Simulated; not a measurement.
A series of runs on Fe2O3 (R-3c, 10 atoms in the cell)

```xyz
10
Lattice="2.4033 1.3875 4.3733 -2.4033 1.3875 4.3733 0.0000 -2.7751 4.3733" Properties=species:S:1:pos:R:3 pbc="T T T"
Fe     0.0000     0.0000     4.6203
Fe     0.0000     0.0000     1.9397
Fe     0.0000     0.0000     8.4996
Fe     0.0000     0.0000    11.1803
O     -0.9320     1.3875     7.6533
O     -0.7356    -1.5009     7.6533
O      1.6676     0.1134     7.6533
O      0.9320    -1.3875     5.4667
O      0.7356     1.5009     5.4667
O     -1.6676    -0.1134     5.4667
```
Moments meant for the start (each program seeds them in its own way; μB, in the order of the atoms Fe Fe Fe Fe O O O O O O): 4.0 4.0 4.0 4.0 0.0 0.0 0.0 0.0 0.0 0.0.

Base run A: PBE+U, self-consistent single point.

Its settings: basis.ecutwfc = 420 eV; kpoints.mp_grid.grid = 5 5 5; hamiltonian.xc = pbe; hamiltonian.pseudopotentials = {kind: paw} (the program's default PAW files); hamiltonian.hubbard.sites = [{species: Fe, l: d, u_eff: 5.3}] eV; magnetization.spin_polarized = true; scf.occupations.method = cold; scf.occupations.width = 0.2 eV.

The starting cell was generated: these elements placed on a structure prototype, without a prior relaxation; it need not be a known phase or ordering of this composition. Its lattice was rescaled by a random factor within 2.5 % of one. The magnetic order is the one reached from the typed start; others were not searched systematically. With U or open f shells several self-consistent states can exist. The program warned that, by what it read of turns of the moments, another magnetic order lies lower. In the base run, with a pressure of about 63 GPa the cell is away from its equilibrium volume at this level. The program's pressure includes its estimate of the finite-basis (Pulay) stress.

ΔF is the free energy per atom less that of run A. A dash stands where there is no value to compare (another energy zero or no entropy term, no result, no spin, no clean gap, or a mesh too coarse for one). Absolute energies have different zeros for different potentials, functionals, Hubbard and dispersion terms and are not compared across them.

These are the values that this program gave, and no reference: magnets with a U can end in a higher state.

Runs:
- B: hamiltonian.hubbard.sites: [{species: Fe, l: d, u_eff: 5.3}] eV → default; magnetization.spin_polarized: true → default [PBE, non-magnetic]
- C: parallel starting moments (0.2 0.2 0.2 0.2 0 0 0 0 0 0 μB); width narrowed by the program to 0.1090 eV
- D: parallel starting moments (1 1 1 1 0 0 0 0 0 0 μB); width narrowed by the program to 0.1090 eV
- E: parallel starting moments (6 6 6 6 0 0 0 0 0 0 μB); width narrowed by the program to 0.1090 eV
- F: opposed starting moments (4 -4 -4 4 0 0 0 0 0 0 μB)
- G: opposed starting moments (4 4 -4 -4 0 0 0 0 0 0 μB)
- H: opposed starting moments (4 -4 -4 -4 0 0 0 0 0 0 μB)
- I: opposed starting moments (4 -4 4 4 0 0 0 0 0 0 μB)
- J: non-collinear run, moments along x (4 4 4 4 0 0 0 0 0 0 μB); magnetization.spin_polarized: true → default; magnetization.noncollinear: default → true; spin_axis: default → 1 0 0

```json
[
 {"run": "A", "ΔF (meV/atom)": "0.00", "pressure (GPa)": "62.93", "largest force (eV/Å)": "0.566", "gap on the mesh (eV)": "0.782", "size of the net moment (μB/atom)": "2.00", "Hubbard energy (eV/atom)": "0.678", "k-points": "19"},
 {"run": "B", "ΔF (meV/atom)": "–", "pressure (GPa)": "-1.19", "largest force (eV/Å)": "0.529", "gap on the mesh (eV)": "–", "size of the net moment (μB/atom)": "–", "Hubbard energy (eV/atom)": "–", "k-points": "19"},
 {"run": "C", "ΔF (meV/atom)": "0.00", "pressure (GPa)": "62.93", "largest force (eV/Å)": "0.566", "gap on the mesh (eV)": "0.782", "size of the net moment (μB/atom)": "2.00", "Hubbard energy (eV/atom)": "0.678", "k-points": "19"},
 {"run": "D", "ΔF (meV/atom)": "0.00", "pressure (GPa)": "62.93", "largest force (eV/Å)": "0.566", "gap on the mesh (eV)": "0.782", "size of the net moment (μB/atom)": "2.00", "Hubbard energy (eV/atom)": "0.678", "k-points": "19"},
 {"run": "E", "ΔF (meV/atom)": "0.00", "pressure (GPa)": "62.93", "largest force (eV/Å)": "0.566", "gap on the mesh (eV)": "0.782", "size of the net moment (μB/atom)": "2.00", "Hubbard energy (eV/atom)": "0.678", "k-points": "19"},
 {"run": "F", "ΔF (meV/atom)": "-86.6", "pressure (GPa)": "56.59", "largest force (eV/Å)": "0.991", "gap on the mesh (eV)": "1.773", "size of the net moment (μB/atom)": "0.00", "Hubbard energy (eV/atom)": "0.762", "k-points": "19"},
 {"run": "G", "ΔF (meV/atom)": "-114.4", "pressure (GPa)": "56.31", "largest force (eV/Å)": "0.318", "gap on the mesh (eV)": "1.839", "size of the net moment (μB/atom)": "0.00", "Hubbard energy (eV/atom)": "0.763", "k-points": "19"},
 {"run": "H", "ΔF (meV/atom)": "-93.4", "pressure (GPa)": "57.17", "largest force (eV/Å)": "0.775", "gap on the mesh (eV)": "1.530", "size of the net moment (μB/atom)": "1.00", "Hubbard energy (eV/atom)": "0.752", "k-points": "23"},
 {"run": "I", "ΔF (meV/atom)": "-93.4", "pressure (GPa)": "57.17", "largest force (eV/Å)": "0.775", "gap on the mesh (eV)": "1.530", "size of the net moment (μB/atom)": "1.00", "Hubbard energy (eV/atom)": "0.752", "k-points": "23"},
 {"run": "J", "ΔF (meV/atom)": "-170.0", "pressure (GPa)": "53.20", "largest force (eV/Å)": "0.713", "gap on the mesh (eV)": "2.410", "size of the net moment (μB/atom)": "0.00", "Hubbard energy (eV/atom)": "0.800", "k-points": "39"}
]
```

Run B against A: The pressure goes from 62.93 to -1.19 GPa, the largest force goes from 0.566 to 0.529 eV/Å, no clean gap remains on the mesh (levels overlap or are partly filled), against 0.78 eV before and the net moment of 2.00 μB/atom is absent without spin.

Run G against A: The free energy falls by 114 meV/atom, the pressure goes from 62.93 to 56.31 GPa, the largest force goes from 0.566 to 0.318 eV/Å, the gap on the mesh goes from 0.782 to 1.839 eV and the size of the net moment goes from 2.00 to 0.00 μB/atom.

Run J against A: The free energy falls by 170 meV/atom, the pressure goes from 62.93 to 53.20 GPa, the largest force goes from 0.566 to 0.713 eV/Å, the gap on the mesh goes from 0.782 to 2.410 eV and the size of the net moment goes from 2.00 to 0.00 μB/atom. Run J left its parallel start and ended without a net moment, so this compares two magnetic orders and is not the effect of allowing non-collinear moments. The known antiferromagnetic order of hematite (signs + - + - on the four Fe atoms as listed) is not among the collinear starts, so none of runs F to I stands for its ground state.

Keys are those of the program.
